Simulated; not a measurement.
A periodic model of amorphous Ge8Sb8Te20 on rock-salt TiN (001): Atoms 1 to 72 are the crystal's; the lateral cell is the crystal's, and c was relaxed. No test for moments was run.

```
CELL_PARAMETERS angstrom
      9.00900     0.00000     0.00000
      0.00000     9.00900     0.00000
      0.00000     0.00000    24.80291
ATOMIC_POSITIONS crystal
  N  0.99478 0.03495 0.02576
  N  0.99608 0.36785 0.02434
  N  0.99476 0.70140 0.02442
  N  0.32898 0.03606 0.02661
  N  0.32731 0.36886 0.02461
  N  0.32755 0.70362 0.02686
  N  0.66200 0.03316 0.02525
  N  0.66067 0.36877 0.02409
  N  0.66028 0.70315 0.02387
  N  0.16098 0.20367 0.10891
  N  0.16117 0.53483 0.10874
  N  0.16098 0.86918 0.10972
  N  0.49467 0.20261 0.10905
  N  0.49423 0.53636 0.10828
  N  0.49547 0.86901 0.10892
  N  0.82835 0.20211 0.10890
  N  0.82810 0.53536 0.10845
  N  0.82700 0.86870 0.10873
  N  0.99434 0.03641 0.19692
  N  0.99438 0.36978 0.19721
  N  0.99406 0.70232 0.19729
  N  0.32825 0.03690 0.19743
  N  0.32816 0.36954 0.19621
  N  0.32775 0.70318 0.19709
  N  0.66074 0.03622 0.19661
  N  0.66137 0.36948 0.19629
  N  0.66156 0.70247 0.19643
  N  0.16158 0.20293 0.28008
  N  0.16022 0.53732 0.28006
  N  0.16010 0.87035 0.28077
  N  0.49430 0.20312 0.28069
  N  0.49508 0.53719 0.28046
  N  0.49395 0.86960 0.28050
  N  0.82768 0.20295 0.28042
  N  0.82943 0.53672 0.28039
  N  0.82821 0.86921 0.27983
  Ti 0.16170 0.20306 0.02823
  Ti 0.16114 0.53541 0.02816
  Ti 0.16177 0.86976 0.02541
  Ti 0.49460 0.20320 0.02461
  Ti 0.49230 0.53828 0.02496
  Ti 0.49477 0.86934 0.02870
  Ti 0.82952 0.19878 0.02568
  Ti 0.82644 0.53291 0.02417
  Ti 0.82715 0.86767 0.02824
  Ti 0.99562 0.03429 0.11078
  Ti 0.99154 0.36934 0.11005
  Ti 0.99513 0.70277 0.11061
  Ti 0.32705 0.03597 0.11133
  Ti 0.33135 0.36888 0.11056
  Ti 0.32552 0.70403 0.11118
  Ti 0.66084 0.03920 0.11066
  Ti 0.66121 0.36888 0.10979
  Ti 0.66200 0.69869 0.11054
  Ti 0.15970 0.20410 0.19524
  Ti 0.16274 0.53530 0.19504
  Ti 0.16083 0.87041 0.19548
  Ti 0.49644 0.20472 0.19564
  Ti 0.49436 0.53649 0.19562
  Ti 0.49536 0.86803 0.19548
  Ti 0.82812 0.20228 0.19548
  Ti 0.82628 0.53404 0.19522
  Ti 0.82683 0.87100 0.19503
  Ti 0.99385 0.03639 0.28096
  Ti 0.99508 0.37017 0.28168
  Ti 0.99477 0.70262 0.27794
  Ti 0.32739 0.03776 0.27813
  Ti 0.32909 0.37030 0.28030
  Ti 0.32650 0.70568 0.28099
  Ti 0.65887 0.03618 0.28075
  Ti 0.66275 0.36880 0.28056
  Ti 0.66259 0.70201 0.28013
  Ge 0.61475 0.62063 0.61773
  Ge 0.31375 0.04620 0.40503
  Ge 0.66778 0.17611 0.61021
  Ge 0.98214 0.21014 0.48618
  Ge 0.19107 0.90032 0.91663
  Ge 0.39109 0.84799 0.84705
  Ge 0.57443 0.41089 0.85664
  Ge 0.00369 0.38571 0.40083
  Sb 0.99782 0.69216 0.43734
  Sb 0.22531 0.46798 0.70721
  Sb 0.17512 0.19735 0.89680
  Sb 0.55589 0.43147 0.74009
  Sb 0.88798 0.12734 0.75733
  Sb 0.90888 0.82665 0.89171
  Sb 0.99107 0.01884 0.39994
  Sb 0.50321 0.14700 0.90683
  Te 0.21375 0.77482 0.74487
  Te 0.62106 0.89719 0.56060
  Te 0.88445 0.43245 0.70413
  Te 0.31154 0.72139 0.40063
  Te 0.95718 0.83757 0.57975
  Te 0.20395 0.15607 0.78344
  Te 0.54392 0.10821 0.70824
  Te 0.68193 0.69947 0.39906
  Te 0.90261 0.78889 0.77748
  Te 0.28209 0.14235 0.50865
  Te 0.84429 0.50133 0.90291
  Te 0.32210 0.37359 0.39492
  Te 0.64260 0.02734 0.39847
  Te 0.38454 0.58625 0.90566
  Te 0.32389 0.51934 0.59739
  Te 0.68025 0.37098 0.39838
  Te 0.96075 0.11108 0.64206
  Te 0.83966 0.15625 0.90358
  Te 0.54937 0.75644 0.71304
  Te 0.27372 0.84844 0.55915
```

All values below come from PBE, scalar-relativistic without spin-orbit coupling, PAW (unnamed code default set, large-core Te) (plane waves to 420 eV).

The film was packed at random, melted and quenched by ab initio MD while the crystal's atoms were held, annealed with the faces free, and all was then relaxed with DFT. The hot cell started wider than the set density and was brought back towards it in steps. It is a model cell: composition and starting density were chosen by hand. No dispersion term was used.

Cut-offs for bonds: N-N 1.70 Å, N-Ti 2.40 Å, N-Ge 2.29 Å, N-Sb 2.52 Å, N-Te 2.51 Å, Ti-Ti 3.12 Å, Ti-Ge 2.88 Å, Ti-Sb 3.09 Å, Ti-Te 3.08 Å, Ge-Ge 2.81 Å, Ge-Sb 3.03 Å, Ge-Te 3.02 Å, Sb-Sb 3.25 Å, Sb-Te 3.24 Å, Te-Te 3.23 Å. Two cations that share two anions don't count as bonded, nor two that share one unless they lie closer than Ti-Ti 3.04 Å, Ti-Ge 2.80 Å, Ti-Sb 3.01 Å, Ti-Te 3.00 Å, Ge-Ge 2.57 Å, Ge-Sb 2.77 Å, Ge-Te 2.76 Å, Sb-Sb 2.97 Å, Sb-Te 2.96 Å, Te-Te 2.95 Å.

Q: Which bonds join crystal and film, and how many per nm² of interface (two interfaces a cell)?

A: Ti-Te: 7 (4.3 per nm²), Ti-Sb: 2 (1.2 per nm²), Ti-Ge: 1 (0.6 per nm²).

Q: Give the coordination and bond lengths of the film's atoms.

A: 
| Property | Result |
|---|---|
| Mean coordination of Ge by anions | 0.00 (8 with 0); 28 close contacts or bonds to cations besides |
| Mean coordination of Sb by anions | 0.00 (8 with 0); 34 close contacts or bonds to cations besides |
| Mean coordination of Te by anions | 0.00 (20 with 0); 72 close contacts or bonds to cations besides |
| Mean Te-Te bond | 3.060 Å (spread 0.109 Å, 15 counted) |
| Mean Sb-Te bond | 3.000 Å (spread 0.080 Å, 19 counted) |
| Mean Ge-Te bond | 2.826 Å (spread 0.091 Å, 16 counted) |
| Mean Ge-Sb bond | 2.808 Å (spread 0.089 Å, 7 counted) |
| Bond angle at Ge | mean 104.0°, spread 23.3° |
| Bond angle at Sb | mean 105.2°, spread 26.8° |
| Bond angle at Te | mean 107.9°, spread 31.1° |
